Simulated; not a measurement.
The (111) surface of fcc Rh in its 1x1 cell, outermost plane spacing 2.21 Å in the ideal cut

The numbers are results of PBE (plane waves to 420 eV, PAW), not measurements.

Model: 2-atom slab, 2.2 Å thick at the start (thin: gaps and levels are the slab's own), 16x16x1 mesh, Fermi-Dirac 0.1 eV, dipole correction, all atoms relaxed; start symmetry kept, larger cells not searched; no spin, no spin-orbit, no U.

The surface energy (mean of both faces) is 2.04 J/m² and the surface energy before relaxation is 2.07 J/m². The work function of the top face comes out as 5.18 eV and the energy released by relaxation is 0.021 eV. The cost is roughly 25 core-seconds.
